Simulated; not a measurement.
Input:

```yaml
crystal:
  lattice:
    - [-1.57658, 1.55911, 1.59846]
    - [1.54102, -1.56322, 1.56702]
    - [1.60392, 1.59056, -1.60257]
  atoms:
    - { symbol: Mo, position: [0.00000, 0.00000, 0.00000] }
```

No spin polarisation.

Computed with an electronic-structure code, PBE, PAW, cutoff 420 eV, no spin-orbit coupling. Γ-centred 21×21×21 mesh, Fermi–Dirac width 0.05 eV.

Task: What pressure (mean of the normal stresses, compression positive) does the calculation give?

Result: 2.0 GPa.

Task: Predict the band gap.

Result: Zero.

Task: What is the computed space group?

Result: P-1 (No. 2).

The cells carry an imposed strain or load. No phonon test of stability was made. All final runs are without spin polarisation. The cell was made from Mo in the bcc (W type) structure (space group Im-3m, No. 229) by this change: strain tensor (xx, yy, zz, yz, xz, xy) = (−0.50, −0.35, +0.15, −0.13, −1.13, +0.87) %.
